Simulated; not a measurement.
```cif
data_Cl4Rb4
_chemical_formula_sum 'Rb4 Cl4'
_space_group_name_H-M_alt 'Fm-3m'
_space_group_IT_number 225
_space_group_name_Hall '-F 4 2 3'
_cell_length_a 6.54316
_cell_length_b 6.54316
_cell_length_c 6.54316
_cell_angle_alpha 90.000
_cell_angle_beta 90.000
_cell_angle_gamma 90.000
loop_
_atom_site_label
_atom_site_type_symbol
_atom_site_symmetry_multiplicity
_atom_site_Wyckoff_symbol
_atom_site_fract_x
_atom_site_fract_y
_atom_site_fract_z
_atom_site_occupancy
Rb1 Rb 4 a 0.00000 0.00000 0.00000 1
Cl1 Cl 4 b 0.50000 0.50000 0.50000 1
```
(The calculation used a cell of 2 atoms; values per cell refer to that cell.)

Unless called populations, κ holds the coherence term between modes besides the Boltzmann populations.

### Question
Estimate the lattice thermal conductivity at 300 K from a three-phonon Boltzmann calculation with natural isotopes, PBEsol (third-order constants from a 54-atom supercell out to 6.9 Å, harmonic mesh 6×6×6, k mesh 6×6×6, scattering mesh 13×13×13).

### Answer
κ = 2.4 W/(m K). Four-phonon, boundary and defect scattering are left out; adding them would lower the computed value.

Computed at 300 K against measurement: lattice thermal conductivity 2.40 computed, 2.80 measured W/(m K) (-14 %; Cormac Toher, Corey Oses, Jose J. Plata et al., Physical Review Materials (2017), arXiv:1611.05714).  

The PAW data sets were generated under PBE and serve the other functionals too.

The program is an electronic-structure code.
